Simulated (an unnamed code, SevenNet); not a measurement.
## Formation enthalpy of LaCl3 (P6₃/m, No. 176; structure not from a measured cell) at several levels of theory

No measured value is used here.

```
level (code)              value (eV/atom)
------------------------  ---------------
SevenNet-l3i5 (SevenNet)           -2.461
LDA (unnamed code)                       -2.686
PBE (unnamed code)                       -2.461
PBE-D3(BJ) (unnamed code)                -2.595
PBE-D4 (unnamed code)                    -2.610
r²SCAN (unnamed code)                    -2.794
r²SCAN+rVV10 (unnamed code)              -2.870
```

Density-functional levels without +SOC have no spin–orbit coupling, which shifts binding energies of heavy elements. SevenNet-l3i5: a reference is a gas molecule, outside the model's training data. SevenNet-l3i5, LDA, PBE, PBE-D3(BJ), PBE-D4, r²SCAN, r²SCAN+rVV10: the relaxation could not lower the start's symmetry, so the cell can be a saddle point above a distorted one. Each level is taken at its own relaxed cell. The unnamed code's density-functional and Hartree–Fock values are scalar-relativistic unless marked +SOC, with PAW data made under PBE.

Machine-learned potentials (SevenNet-l3i5) are trained on DFT data, which may include these solids.

The unnamed code is a first-principles code.
